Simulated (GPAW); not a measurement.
**How a calculation on the (101) slab of Lu (cut from a parent of space group no. 194; 4 atoms in the cell) responds to its settings**

```
CELL_PARAMETERS angstrom
      3.48287     0.00000     0.00000
     -1.74144     6.17797     0.00000
      0.00000     0.00000    19.10200
ATOMIC_POSITIONS crystal
  Lu 0.57293 0.14586 0.44200
  Lu 0.84279 0.68558 0.41880
  Lu 0.95374 0.90749 0.58120
  Lu 0.22361 0.44722 0.55800
```

Base run A: PBE, GPAW PAW datasets PBE (gpaw-data 1.0.1) (GPAW), self-consistent single point.

Its settings: mode = pw; ecut = 850 eV; xc = PBE; kpts = 5 5 1; mesh shift (steps) = 0 0 0; occupations.name = marzari-vanderbilt; occupations.width = 0.2 eV; nbands = -10; convergence.forces = 0.001 eV/Å; symmetry.symmorphic = false; symmetry.tolerance = 0.0005; maxiter = 100.

The starting cell comes from a database of computed structures (which also holds hypothetical and non-ambient phases and stackings), without a prior relaxation at this level. The slab is cut from that crystal, and its faces are unrelaxed. Its lattice was rescaled in the plane by a random factor within 2.5 % of one. Without a gap this mesh is coarse (it stands for a supercell whose shortest in-plane vector is 17 Å).

ΔF is the free energy per atom less that of run A. 

| run | mixer.beta, mixer.weight | ΔF (meV/atom) | largest force (eV/Å) | iterations |
|---|---|---|---|---|
| A | default, default | 0.00 | 0.538 | 26 |
| B | 0.05, 1 | 0.00 | 0.540 | 28 |
| C | 0.05, 10 | 0.00 | 0.538 | 26 |
| D | 0.05, 20 | 0.00 | 0.538 | 26 |
| E | 0.05, 100 | 0.00 | 0.538 | 26 |
| F | 0.05, 200 | 0.00 | 0.538 | 26 |

Runs B, C, D, E, F ended on the same solution as A (within 1 meV/atom).
